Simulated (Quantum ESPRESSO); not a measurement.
Worked example: self-consistent single point of SrLaMg₆ (P1, 8 atoms in the cell) in Quantum ESPRESSO.

Level of theory: PBEsol, GBRV 1.5 ultrasoft (PBESOL) pseudopotentials (plane waves; Quantum ESPRESSO 7.5).

```xyz
8
Lattice="5.4531 0.0000 0.0000 0.0000 3.5926 5.8283 0.0000 -3.5926 5.8283" Properties=species:S:1:pos:R:3 pbc="T T T"
Sr     2.7427     0.0144     7.5727
La     0.0125    -0.0448     9.9785
Mg    -0.0220     1.8283     6.7919
Mg     0.0499    -1.8747     6.8195
Mg    -0.0621     0.0572     4.0256
Mg     2.7121     1.8243     4.8532
Mg     2.7760    -1.8036     4.7875
Mg     2.6972    -0.0011     1.7976
```

Reference input (self-consistent single point, DFT, PBEsol, plane waves, GBRV 1.5 ultrasoft (PBESOL) pseudopotentials): ecutwfc = 40 Ry; ecutrho = 200 Ry; occupations = smearing; smearing = gauss; degauss = 0.0036749 Ry; potentials = {Sr: sr_pbesol_v1.uspp.F.UPF, La: la_pbesol_v1.uspp.F.UPF, Mg: mg_pbesol_v1.4.uspp.F.UPF}; K_POINTS = automatic 4 3 3 0 0 0; conv_thr = 1e-09 Ry; mixing_beta = 0.4. This run's input differs from it in these lines:

```diff
@@ -16,4 +16,4 @@
  occupations = 'smearing',
- smearing = 'gauss',
- degauss = 0.0036749,
+ smearing = 'cold',
+ degauss = 0.02205,
 /
```

The program printed (abridged):

```
     Self-consistent Calculation

     iteration #  1     ecut=    40.00 Ry     beta= 0.40

     negative rho (up, down):  1.205E-01 0.000E+00

     total energy              =    -922.33922142 Ry
     estimated scf accuracy    <       1.68630537 Ry

     iteration #  2     ecut=    40.00 Ry     beta= 0.40

     negative rho (up, down):  1.236E-01 0.000E+00

     total energy              =    -922.79881269 Ry
     estimated scf accuracy    <       1.53813333 Ry

     iteration #  3     ecut=    40.00 Ry     beta= 0.40

     negative rho (up, down):  1.274E-01 0.000E+00

     total energy              =    -922.87772568 Ry
     estimated scf accuracy    <       0.13998021 Ry

   [... 8 blocks of this kind left out ...]

     iteration # 12     ecut=    40.00 Ry     beta= 0.40

     negative rho (up, down):  1.240E-01 0.000E+00

     total energy              =    -922.91096765 Ry
     estimated scf accuracy    <          1.1E-09 Ry

     iteration # 13     ecut=    40.00 Ry     beta= 0.40

     negative rho (up, down):  1.240E-01 0.000E+00
     End of self-consistent calculation

     the Fermi energy is     6.1442 ev

!    total energy              =    -922.91096765 Ry
     estimated scf accuracy    <          1.7E-10 Ry
     smearing contrib. (-TS)   =      -0.00011355 Ry
     internal energy E=F+TS    =    -922.91085410 Ry

     convergence has been achieved in  13 iterations

     negative rho (up, down):  1.240E-01 0.000E+00

     Forces acting on atoms (cartesian axes, Ry/au):

     atom    1 type  1   force =    -0.00021258   -0.00438547    0.00492100
     atom    2 type  2   force =     0.00014248    0.00754057   -0.01281334
     atom    3 type  3   force =     0.00258252   -0.00216656    0.01497402
     atom    4 type  3   force =    -0.00390022    0.00366550    0.01074416
     atom    5 type  3   force =     0.00330676   -0.00532306    0.00288428
   [... lines left out ...]
     Total force =     0.029847     Total SCF correction =     0.000032
   [... lines left out ...]

     negative rho (up, down):  1.240E-01 0.000E+00
          total   stress  (Ry/bohr**3)                   (kbar)     P=       -8.31
  -0.00007197  -0.00000235  -0.00000038          -10.59       -0.35       -0.06
  -0.00000235  -0.00004886  -0.00000479           -0.35       -7.19       -0.70
  -0.00000038  -0.00000479  -0.00004854           -0.06       -0.70       -7.14

   JOB DONE.
```

The run converged in 13 iterations. Against the reference run the free energy goes down by 1.2 meV/atom, the pressure moves little (-0.88 to -0.83 GPa) and the largest force goes from 0.375 to 0.395 eV/Å. Both runs use the same coarse 4×3×3 k-mesh, and no denser one was tried, so these small changes can't be told apart from k-point sampling error in this metal.

The starting cell comes from a database of computed structures (which also holds hypothetical and non-ambient phases and stackings), without a prior relaxation at this level. Its atoms were displaced at random from the sites of space group no. 38.

Cost on one core of a shared machine: roughly 4 min.
